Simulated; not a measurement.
## Response to strain in GaN

The parent structure is GaN in the zinc blende structure (space group F-43m, No. 216).

```xyz
2
Lattice="0.0000 2.2744 2.2744 2.2744 0.0000 2.2744 2.2744 2.2744 0.0000" Properties=species:S:1:pos:R:3 pbc="T T T"
N      3.4116     3.4116     3.4116
Ga     0.0000     0.0000     0.0000
```

Cartesian axes are those of the cell as printed.

Strains are applied to the cell and any free atomic positions relax; under biaxial strain the out-of-plane vector relaxes too; under stress the whole cell relaxes.

Method: PBE, PAW, cutoff 420 eV, without spin-orbit coupling, earlier PAW set.

Notes on the quantities. energy relative to the base: free energy F.

| variant | energy relative to the base | volume per atom | band gap |
|---|---|---|---|
| base | 0 meV/atom | 11.77 Å³ | 1.54 eV |
| biaxial strain −0.44 %, plane normal [110], relaxed out of plane | +0.6 meV/atom | 11.69 Å³ | 1.57 eV |
| isotropic strain −2.90 % | +53 meV/atom | 10.77 Å³ | 2.11 eV |
| isotropic strain −2.10 % | +27 meV/atom | 11.04 Å³ | 1.95 eV |
| uniaxial strain ε_xx = −5.93 % | ? | 11.07 Å³ | ? |
| uniaxial strain ε_yy = −4.17 % | +17 meV/atom | 11.27 Å³ | 1.69 eV |
| uniaxial strain ε_yy = −2.52 % | +6.0 meV/atom | 11.47 Å³ | 1.63 eV |
| uniaxial strain ε_zz = −1.02 % | +1.0 meV/atom | 11.65 Å³ | 1.58 eV |
| uniaxial stress, 1 GPa tension along z | +0.2 meV/atom | 11.79 Å³ | 1.52 eV |
| uniaxial stress, 0.5 GPa tension along x | +0.1 meV/atom | 11.78 Å³ | 1.53 eV |

Task: What belongs in the blanks?

Result: 
- uniaxial strain ε_xx = −5.93 %, energy relative to the base: +34 meV/atom
- uniaxial strain ε_xx = −5.93 %, band gap: 1.75 eV

Stability under load was not tested beyond the relaxation. This is not the structure that GaN has at room temperature and ambient pressure.
